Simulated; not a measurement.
Adsorption energy and surface dipole of one N on a Mo slab with (110) faces (20 atoms a cell, 5 planes), at the in-plane lattice given, started with N 2.1 Å from Mo-Mo-Mo, worked from the runs' numbers; total energies count from the potentials' own zero.

End structure:

```xyz
21
Lattice="6.3000 0.0000 0.0000 3.1500 4.4548 0.0000 0.0000 0.0000 27.5000" Properties=species:S:1:pos:R:3 pbc="T T T"
Mo     0.0000     0.0000     8.0000
Mo     3.1500     0.0000     8.0000
Mo     1.5750     2.2274     8.0000
Mo     4.7250     2.2274     8.0000
Mo     6.3000     2.2274    10.2274
Mo     3.1500     2.2274    10.2274
Mo     4.7250     0.0000    10.2274
Mo     1.5750     0.0000    10.2274
Mo    -0.0002     0.0174    12.4595
Mo     3.1501    -0.0139    12.4612
Mo     1.5826     2.2304    12.4786
Mo     4.7168     2.2309    12.4777
Mo     6.2986     2.2282    14.7134
Mo     3.1491     2.2099    14.6643
Mo     4.7215     0.0010    14.7508
Mo     1.5784    -0.0002    14.7518
Mo    -0.0013    -0.1132    16.8321
Mo     3.1487     0.0648    16.9270
Mo     1.5691     2.2370    16.9620
Mo     4.7297     2.2359    16.9624
N      6.2995     2.6860    18.0300
```

All values below come from PBE (plane waves to 420 eV, PAW).

Set-up: 21 atoms; mesh 6x7x1; 0.1 eV smearing; dipole correction on; 8 atoms held, the rest relaxed; no symmetry held; no spin, no spin-orbit, no U, no dispersion correction.

| quantity | value |
|---|---|
| slab with the adsorbate | -99496.138 eV |
| clean slab, same cell and mesh | -99110.381 eV |
| reference, ½ N2(g) | -384.013 eV |
| area of the cell | 28.07 Å² |
| shift of the top vacuum level on adsorption | 0.388 eV |

### Question
What is the adsorption energy against this reference?

### Answer
E(slab + adsorbate) − E(slab) − E(reference) = -1.74 eV, so the adsorbate is more stable on the surface than in the reference, at a coverage of 3.56 a nm².

### Question
What dipole does the adsorbate add along the outward normal (Helmholtz relation, ε₀ = 0.005526 e/(V·Å))?

### Answer
p = −ε₀·A·ΔV = -0.060 e·Å = -0.29 D; its negative end points to the vacuum, which raises the vacuum level.
